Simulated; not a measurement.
We look at the energy of the reaction as written. Reaction: 1/2 cell B → cell A. The sign is products less reactants.

Cell A: a layer of GeP3 (R-3m), 8 atoms, hexagonal cell of 7.03 Å (42.8 Å²), symmetry P-3m1 within 0.02 Å, 1.2 Å thick under 16 Å of vacuum, in-plane vectors held at the crystal's; planes from bottom to top: GeP3 × 2; all atoms within 0.5 Å of the crystal's sites, so no reconstruction; spin state with PBE: run without spin, k-point mesh 5×5×1.
```xyz
8
Lattice="7.0340 0.0000 0.0000 -3.5170 6.0916 0.0000 0.0000 0.0000 17.2254" Properties=species:S:1:pos:R:3 pbc="T T T"
Ge     0.0000     0.0000     8.2316
P      5.1366     2.9656     7.9914
P      1.8974     2.9656     7.9914
P      3.5170     0.1604     7.9914
P      5.1366     1.0954     9.2340
P      1.8974     1.0954     9.2340
P      3.5170     3.9007     9.2340
Ge     0.0000     4.0611     8.9938
```

Cell B: a slab of GeP3 (R-3m) cut along (0001), 16 atoms, hexagonal cell of 7.03 Å (42.8 Å²), symmetry P-3m1 within 0.02 Å, 4.6 Å thick under 16 Å of vacuum, in-plane vectors held at the crystal's; planes from bottom to top: GeP3 × 4, in two layers, with Ge–P contacts between them that are longer than those within a layer but still bind; all atoms within 0.5 Å of the crystal's sites, so no reconstruction; spin state with PBE: run without spin, k-point mesh 5×5×1.
```
CELL_PARAMETERS angstrom
      7.03397     0.00000     0.00000
     -3.51698     6.09160     0.00000
      0.00000     0.00000    20.40014
ATOMIC_POSITIONS crystal
  Ge 0.00000 0.00000 0.38731
  P  0.98905 0.49453 0.39186
  P  0.50547 0.49453 0.39186
  P  0.50547 0.01095 0.39186
  P  0.82210 0.17790 0.44660
  P  0.35581 0.17790 0.44660
  P  0.82210 0.64419 0.44660
  Ge 0.33333 0.66667 0.45384
  Ge 0.66667 0.33333 0.54616
  P  0.64419 0.82210 0.55340
  P  0.17790 0.35581 0.55340
  P  0.17790 0.82210 0.55340
  P  0.49453 0.98905 0.60814
  P  0.49453 0.50547 0.60814
  P  0.01095 0.50547 0.60814
  Ge 0.00000 0.00000 0.61269
```

Plane-wave PAW calculations with the program, its default PAW set, cutoff 420 eV. The structures are at rest with PBE+D3(BJ), within the held lattices; other levels are single points on them. Neutral cells; Fermi-Dirac smearing of at most 0.05 eV in the solids, energies taken to zero width. The lattices are those relaxed with PBE+D3(BJ), so at other levels the solids can be strained, which adds to the spread. A dispersion term (D3(BJ), or D4 for r2SCAN) was computed beside these levels and is taken off wherever the name lacks it. Static lattices, no vibrational contributions. The structures are the rest points that the relaxations reached, not proven lowest. Values are for these cell sizes.

What value does PBE give?

1.34 eV, for 1/2 cell B → cell A.

What do the other levels give, and how wide is the spread?


```
Functional  value (eV)  less PBE
----------  ----------  --------
PBE+D3(BJ)        2.09      0.75
```

The levels shown span 0.75 eV, from PBE (1.34) to PBE+D3(BJ) (2.09).
